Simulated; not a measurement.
PBE against PBEsol: CdS, S → Se

Base system: CdS in the zinc blende structure (space group F-43m, No. 216; a = 5.927 Å).

(Cell as relaxed with PBE.)

Levels (PAW): PBE (420 eV, no spin-orbit coupling); PBEsol (420 eV, no SOC).

Each level relaxes its own structure.

```tsv
base	PBE	PBEsol
volume per atom	26.02 Å³	24.70 Å³
lattice parameter a	5.927 Å	5.824 Å
band gap	1.04 eV	1.01 eV
```

Now apply this change: full substitution S → Se; the structure is relaxed again.

| quantity | PBE | PBEsol |
|---|---|---|
| band gap | 0.50 eV | [?] |
| hole mass (degenerate bands, along [100]) | 0.054, 0.73, 0.73 mₑ (at Γ) | [?] |
| lattice parameter a | 6.196 Å | [?] |
| electron mass | 0.052 mₑ (at Γ) | [?] |

Question: What does PBEsol give?

Answer: 
- band gap, PBEsol: 0.48 eV
- hole mass (degenerate bands, along [100]), PBEsol: 0.050, 0.66, 0.66 mₑ (at Γ)
- lattice parameter a, PBEsol: 6.082 Å
- electron mass, PBEsol: 0.049 mₑ (at Γ)

PBE's band gap lies 0.014 eV above PBEsol's; PBE's lattice parameter a lies 0.114 Å above PBEsol's (1.9 %). Neither level is exact; PBEsol is the comparison here, not a measurement.

Masses are band curvatures over ±0.01 Å⁻¹ around the edge. No phonon test of stability was made.
